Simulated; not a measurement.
Smallest direct gap on the k points sampled of stishovite (SiO2) at several levels of theory

No measured gap is used here.

| level (code) | value (eV) |
|---|---|
| LDA | 5.60 |
| BLYP | ? |
| PBE | 5.62 |
| PBEsol | ? |
| RPBE | 5.69 |
| r²SCAN | ? |
| B3LYP (VWN-RPA form) | 8.09 |
| HSE06 | ? |
| PBE0 | 8.50 |
| r²SCAN0 | 9.14 |
| G0W0@PBE | 8.78 ± 0.008 |
| G0W0@PBEsol | 8.78 ± 0.010 |

Q: Some entries are withheld; supply them.

A: 
- BLYP, value (eV): 5.78
- PBEsol, value (eV): 5.57
- r²SCAN, value (eV): 6.58
- HSE06, value (eV): 7.73

Computed values are for a static lattice.  A ± on a computed value is a rough bar: the spread of its extrapolation, a floor set from checks against published values, or a statistical error. Values are at the measured cell with a = 4.179 Å (atoms relaxed with PBEsol), but G0W0@PBEsol is at another measured cell with a = 4.181 Å and its published atomic positions. Cutoffs and k meshes differ between the levels. The program's density-functional and Hartree–Fock values are scalar-relativistic unless marked +SOC, with PAW data made under PBE.
